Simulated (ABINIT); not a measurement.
**ABINIT run on ScAu4 (I4/m, 5 atoms in the cell): self-consistent single point**

Level of theory: LDA (PW92), norm-conserving pseudopotentials (PseudoDojo nc-sr-04 LDA standard) (plane waves; ABINIT).

Input as run:

```
# ScAu4, PseudoDojo nc-sr-04 LDA standard
pp_dirpath "./"
pseudos "Sc.upf, Au.upf"
acell 9.5349108361 9.5349108361 9.5349108361
rprim
        -0.6484155901    0.6484155901    0.3988915203
         0.6484155901   -0.6484155901    0.3988915203
         0.6484155901    0.6484155901   -0.3988915203
natom 5
ntypat 2
znucl 21 79
typat 1 2 2 2 2
xcart
         0.0000000000    0.0000000000    0.0000000000
         0.6697135101    1.9445575079    2.0126700000
         2.6019694899    1.3271254921    0.0000000000
         1.3271254921    3.9413965101   -0.0000000000
         1.9445575079   -0.6697135101    2.0126700000
      Angstrom
ecut 1061 eV
ixc 7
occopt 7
tsmear 0.272 eV
nband 55
kptopt 1
ngkpt 6 6 6
nshiftk 1
shiftk 0 0 0
nstep 80
toldfe 1.0e-09
prtwf 0
prtden 0
enunit 2
```

The program printed (abridged):

```
 Symmetries : space group I4/m (# 87); Bravais tI (body-center tetrag.)

 -outvars: echo values of preprocessed input variables --------
            acell      9.5349108361E+00  9.5349108361E+00  9.5349108361E+00 Bohr
             ecut      3.89910342E+01 Hartree
           enunit           2
              ixc           7
         kptrlatt        6    0    0      0    6    0      0    0    6
          kptrlen      4.56407410E+01
            natom           5
            nband          55
            ngfft          54      54      54
             nkpt          36
            nstep          80
             nsym           8
           ntypat           2
           occopt           7
            rprim     -6.4841559010E-01  6.4841559010E-01  3.9889152030E-01
                       6.4841559010E-01 -6.4841559010E-01  3.9889152030E-01
                       6.4841559010E-01  6.4841559010E-01 -3.9889152030E-01
          spgroup          87
           toldfe      1.00000000E-09 Hartree
           tsmear      9.99581651E-03 Hartree
            typat      1  2  2  2  2
             xred      0.0000000000E+00  0.0000000000E+00  0.0000000000E+00
                       7.9718000021E-01  6.0235000045E-01  3.9953000066E-01
                       2.0281999979E-01  3.9764999955E-01  6.0046999934E-01
                       6.0235000045E-01  2.0281999979E-01  8.0517000024E-01
                       3.9764999955E-01  7.9718000021E-01  1.9482999976E-01
            znucl       21.00000   79.00000

== DATASET  1 ==================================================================

 Exchange-correlation functional for the present dataset will be:
  LDA: Perdew-Wang 92 LSD fit to Ceperley-Alder data - ixc=7
 Citation for XC functional:
  J.P.Perdew and Y.Wang, PRB 45, 13244 (1992)

 Real(R)+Recip(G) space primitive vectors, cartesian coordinates (Bohr,Bohr^-1):
 R(1)= -6.1825848  6.1825848  3.8033951  G(1)=  0.0000000  0.0808723  0.1314615
 R(2)=  6.1825848 -6.1825848  3.8033951  G(2)=  0.0808723  0.0000000  0.1314615
 R(3)=  6.1825848  6.1825848 -3.8033951  G(3)=  0.0808723  0.0808723  0.0000000
 Unit cell volume ucvol=  5.8152930E+02 bohr^3
 Angles (23,13,12)=  9.91554992E+01  9.91554992E+01  1.32982199E+02 degrees

 getcut: wavevector=  0.0000  0.0000  0.0000  ngfft=  54  54  54
         ecut(hartree)=     38.991   => boxcut(ratio)=   2.01563

12 -1012 2 -1 1622                            pspcod,pspxc,lmax,lloc,mmax
     nproj     2     2     2     0

12 -1012 3 -1 1324                            pspcod,pspxc,lmax,lloc,mmax
     nproj     2     2     2     1

   1.24129214E+04                                ecore*ucvol(ha*bohr**3)

_setup2: Arith. and geom. avg. npw (full set) are    6762.616    6762.605

--- !BeginCycle
solver: {iscf: 7, nstep: 80, nline: 4, wfoptalg: 0, }
tolerances: {toldfe: 1.00E-09, }
...

     iter   Etot(hartree)      deltaE(h)  residm     vres2
 ETOT  1  -637.87787960180    -6.379E+02 2.358E-01 3.627E+03
 ETOT  2  -638.15812413822    -2.802E-01 2.310E-02 4.840E+03
 ETOT  3  -638.67974375192    -5.216E-01 1.664E-02 1.395E+02
 ETOT  4  -638.69093380322    -1.119E-02 7.043E-03 9.638E+00
 ETOT  5  -638.69203097625    -1.097E-03 2.655E-03 6.950E-02
 ETOT  6  -638.69203585424    -4.878E-06 1.928E-03 3.663E-03
 ETOT  7  -638.69203622943    -3.752E-07 6.088E-04 3.618E-05
 ETOT  8  -638.69203622822     1.202E-09 8.800E-04 7.523E-05
 ETOT  9  -638.69203623441    -6.184E-09 2.777E-04 1.050E-05
 ETOT 10  -638.69203623540    -9.916E-10 4.303E-04 6.528E-08
 ETOT 11  -638.69203623542    -1.728E-11 1.410E-04 5.806E-11

 At SCF step   11, etot is converged :
  for the second time, diff in etot=  1.728E-11 < toldfe=  1.000E-09

 Cartesian components of stress tensor (hartree/bohr^3)
  sigma(1 1)=  1.62703529E-04  sigma(3 2)=  0.00000000E+00
  sigma(2 2)=  1.62703529E-04  sigma(3 1)=  0.00000000E+00
  sigma(3 3)=  1.60229854E-04  sigma(2 1)=  0.00000000E+00

 ----iterations are completed or convergence reached----

 reduced coordinates (array xred) for    5 atoms
       0.000000000000      0.000000000000      0.000000000000
       0.797180000211      0.602350000452      0.399530000663
       0.202819999789      0.397649999548      0.600469999337
       0.602350000452      0.202819999789      0.805170000240
       0.397649999548      0.797180000211      0.194829999760
 cartesian forces (eV/Angstrom) at end:
    1     -0.00000000000000     0.00000000000000    -0.00000000000000
    2     -0.01498398876427     0.01418529913411     0.00000000000000
    3      0.01498398876427    -0.01418529913411    -0.00000000000000
    4     -0.01418529913411    -0.01498398876427    -0.00000000000000
    5      0.01418529913411     0.01498398876427    -0.00000000000000
 frms,max,avg= 1.0655110E-02 1.4983989E-02   0.000E+00  0.000E+00  0.000E+00 e/A
 length scales=  9.534910836100  9.534910836100  9.534910836100 bohr
              =  5.045657500402  5.045657500402  5.045657500402 angstroms
 Fermi (or HOMO) energy (hartree) =   0.45401   Average Vxc (hartree)=  -0.49693
 Eigenvalues (hartree) for nkpt=  36  k points:
 kpt#   1, nband= 55, wtk=  0.00463, kpt=  0.0000  0.0000  0.0000 (reduced coord)
  -3.44575   -3.44537   -3.44535   -3.44535   -1.65540   -1.65467   -1.65433   -1.65433
  -1.65389   -1.65389   -1.65336   -1.65243   -1.65170   -1.65040   -1.64965   -1.64965
  -1.35468   -0.58074   -0.58074   -0.57897    0.10396    0.23043    0.23043    0.24151
   0.24259    0.24765    0.25165    0.25165    0.25469    0.26267    0.26267    0.27369
   0.27767    0.30118    0.30118    0.32361    0.32952    0.32952    0.33131    0.36378
   0.36949    0.37919    0.47380    0.51339    0.51339    0.51348    0.52685    0.52685
   0.59600    0.62317    0.70954    0.71979    0.71979    0.75568    0.77127
      occupation numbers for kpt#   1
   2.00000    2.00000    2.00000    2.00000    2.00000    2.00000    2.00000    2.00000
   2.00000    2.00000    2.00000    2.00000    2.00000    2.00000    2.00000    2.00000
   2.00000    2.00000    2.00000    2.00000    2.00000    2.00000    2.00000    2.00000
   2.00000    2.00000    2.00000    2.00000    2.00000    2.00000    2.00000    2.00000
   2.00000    2.00000    2.00000    2.00000    2.00000    2.00000    2.00000    2.00000
   2.00000    2.00000    0.00512    0.00000    0.00000    0.00000    0.00000    0.00000
   0.00000    0.00000    0.00000    0.00000    0.00000    0.00000    0.00000
 prteigrs : prtvol=0 or 1, do not print more k-points.

 Fermi (or HOMO) energy (eV) =  12.35438   Average Vxc (eV)= -13.52224
 Eigenvalues (   eV  ) for nkpt=  36  k points:
 kpt#   1, nband= 55, wtk=  0.00463, kpt=  0.0000  0.0000  0.0000 (reduced coord)
 -93.76363  -93.75330  -93.75267  -93.75267  -45.04566  -45.02598  -45.01668  -45.01668
 -45.00452  -45.00452  -44.99017  -44.96482  -44.94505  -44.90958  -44.88934  -44.88934
 -36.86274  -15.80271  -15.80271  -15.75463    2.82897    6.27032    6.27032    6.57179
   6.60115    6.73889    6.84767    6.84767    6.93037    7.14750    7.14750    7.44745
   7.55575    8.19559    8.19559    8.80581    8.96672    8.96672    9.01553    9.89892
  10.05431   10.31818   12.89275   13.96997   13.96997   13.97247   14.33622   14.33622
  16.21808   16.95741   19.30746   19.58653   19.58653   20.56313   20.98742
 prteigrs : prtvol=0 or 1, do not print more k-points.

--- !EnergyTerms
comment             : Components of total free energy in Hartree
kinetic             :  1.87390717506418E+02
hartree             :  1.19288894056428E+02
xc                  : -1.08602602967933E+02
Ewald energy        : -4.55260091547410E+02
psp_core            :  2.13453070613230E+01
local_psp           : -4.14151331577612E+02
non_local_psp       :  1.12994379102441E+01
internal            : -6.38689669558543E+02
'-kT*entropy'       : -2.36667687438606E-03
total_energy        : -6.38692036235417E+02
total_energy_eV     : -1.73796941663270E+04
band_energy         : -5.97557042496164E+01
...

-Cartesian components of stress tensor (GPa)         [Pressure= -4.7626E+00 GPa]
- sigma(1 1)=  4.78690229E+00  sigma(3 2)=  0.00000000E+00
- sigma(2 2)=  4.78690229E+00  sigma(3 1)=  0.00000000E+00
- sigma(3 3)=  4.71412428E+00  sigma(2 1)=  0.00000000E+00

 Calculation completed.
```

The run converged in 11 iterations.

The starting cell comes from a database of computed structures (which also holds hypothetical and non-ambient phases and stackings), without a prior relaxation at this level. Its lattice was rescaled by a random factor within 2.5 % of one. With a pressure of about -5 GPa the cell is away from its equilibrium volume at this level.

Cost on one core of a shared machine: roughly 10 min.
